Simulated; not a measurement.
Consider Mg3Sb2 (space group P-3m1, No. 164; a = 4.5508 Å, c = 7.1806 Å).

Perturbation: Ca takes the place of Mg on all its sites, then cell and atoms are relaxed.

Levels (PAW): PBEsol (420 eV, scalar-relativistic without spin-orbit coupling); r2SCAN (500 eV, no spin-orbit coupling); HSE06 (420 eV, no SOC).

One geometry, relaxed with PBEsol, under each level:

| level | band gap | lowest conduction level above the VBM at special points | pressure |
|---|---|---|---|
| PBEsol | 0.35 eV | K 0.35 eV; M 0.47 eV; Γ 0.95 eV; L 1.14 eV | 0.00 GPa |
| r2SCAN | 0.63 eV | K 0.63 eV; M 0.84 eV; Γ 1.29 eV; L 1.51 eV | 1.38 GPa |
| HSE06 | ? | ? | – |

Problem. Give the withheld HSE06 results.

Solution. 
- HSE06, band gap: 0.87 eV
- HSE06, lowest conduction level above the VBM at special points: K 0.87 eV; M 1.02 eV; Γ 1.56 eV

Single points use the geometry relaxed with PBEsol. Their cutoffs differ, which shifts pressures a little. The hybrid gap comes from the SCF mesh plus the semilocal run's edge points and a few special points and is an upper bound. With Sb present, leaving out spin-orbit coupling can change the band edges. Stability against distortions was not tested. As relaxed here, Ca3Sb2 is a hypothetical phase, not in the database extracts checked. Ca3Sb2 changed shape or symmetry markedly on relaxing and may have left the parent's structure type.
